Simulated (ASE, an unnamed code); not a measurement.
CoSi2 (fluorite type), cell Co32Si64, started from the crystal [in the CHGNet run: it stayed crystalline; mean temperature 300 K (target 300 K); density 4.91 g/cm³], 300 K. 6 frames were taken from MD with the machine-learned potential CHGNet 0.3.0 in ASE and computed both with PBE (unnamed code) and with the machine-learned potential CHGNet 0.3.0.

- plane-wave cutoff: 420 eV
- k-points: one point, (1/4, 1/4, 1/4)
- Fermi-Dirac width: 0.086 eV
- spin: not polarised; no spin-orbit coupling

The cell was prepared with CHGNet: settle: 800 steps of 2.0 fs, 300 K, Langevin with a Berendsen-type barostat every 10 steps; hold: 300 steps, 300 K, NVT (Langevin) at the mean cell. The single k-point off the zone centre breaks the cell's symmetry and adds a spurious shear stress. A crystal that survives a few picoseconds in a small periodic cell needn't be the stable phase at this temperature. Local magnetic moments are left out. On the run's last frame a denser k-mesh moved the forces by 0.032 eV/Å rms, the static pressure by -0.09 GPa and the free energy by 2 meV/atom, which is about how far such values are converged.

Problem. Is the potential accurate for this state? Give its errors.

Solution. 
The rms force component in DFT is 0.79 eV/Å and the rms force difference, CHGNet less DFT comes out as 0.423 eV/Å. The relative force difference is 54 %, the slope of CHGNet against DFT forces is 0.47 and the rms difference of relative energies is 2.2 meV/atom. The spread of DFT energies over the frames comes out as 5.2 meV/atom and the static pressure, CHGNet less DFT comes out as -1.36 GPa. The force difference by element is Co 0.446, Si 0.412 eV/Å.
Forces are off by 54 % of their rms size. The potential was trained on another code's PBE and PBE+U relaxation paths of database crystals (MPtrj), so part of the difference is that of settings: a denser k-mesh moves the DFT forces of one frame by 0.032 eV/Å rms and its pressure by -0.09 GPa.
